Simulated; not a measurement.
MgSe (P6₃mc, No. 186, 4 atoms in the cell; start mp-1018040; a measured phase of this formula has another space group)

Computed with LDA (PAW).

Run with plane-wave cutoff 520 eV, 12×12×6 k mesh (along the axes of the cell as run), Fermi–Dirac smearing 0.01 eV, scalar-relativistic PAW data made under PBE.

Cell (relaxed at this level):

```
CELL_PARAMETERS angstrom
      4.17088     0.00000     0.00000
     -2.08544     3.61209     0.00000
      0.00000     0.00000     6.71753
ATOMIC_POSITIONS crystal
  Mg 0.66667 0.33333 0.49788
  Mg 0.33333 0.66667 0.99788
  Se 0.66667 0.33333 0.87712
  Se 0.33333 0.66667 0.37712
```

- band gap: 2.55 eV (on the SCF k mesh)
- bulk modulus B0: 50.9 GPa

Note: the relaxation could not lower the start's symmetry, so the cell can be a saddle point above a distorted one; the bulk modulus is −V dP/dV from two relaxed cells at ±2 % in volume.

Spin–orbit coupling is not included.

Static lattice: no zero-point or thermal effects.

Cost on a shared machine: about 80 core-seconds (a rough figure).

A start named mp-… is a Materials Project structure, which need not be a measured phase.
